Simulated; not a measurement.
MgSe (Fm-3m), PBEsol with spin-orbit coupling, rigid bands: Condition of this run: hydrostatic pressure 10 GPa (the target of the relaxation). band gap 1.82 eV, N_c = 1.35e19 cm⁻³ and N_v = 3.88e19 cm⁻³ at 300 K, conductivity masses of 0.300 mₑ (electrons) and 0.818 mₑ (holes). Take k_BT = 0.02585 eV.

Question: Find the intrinsic carrier density and the intrinsic Fermi level.

Answer: n_i = √(N_c N_v) exp(−E_g/2k_BT) = 2.29e19 × exp(−35.20) = 1.2e4 cm⁻³. The level lies (k_BT/2) ln(N_v/N_c) = 14 meV from mid-gap (positive towards the conduction band). Each 0.1 eV added to the gap lowers n_i by a factor of 6.9.

Question: What thermal injection velocity √(2k_BT/πm) limits a ballistic channel?

Answer: 9.82e6 cm/s for electrons and 5.95e6 cm/s for holes, a ratio of √(m_h/m_e) = 1.65, for dilute carriers.

Question: What built-in voltage has an abrupt junction with N_A = 1e16 and N_D = 1e17 cm⁻³, all dopants ionised?

Answer: V_bi = E_g/e − (k_BT/e) ln(N_c N_v/(N_A N_D)) = 1.82 − 0.02585 × 13.17 = 1.48 V. It follows the computed gap one for one.

Rigid, parabolic bands with the computed gap; masses take one relaxation time for all states.
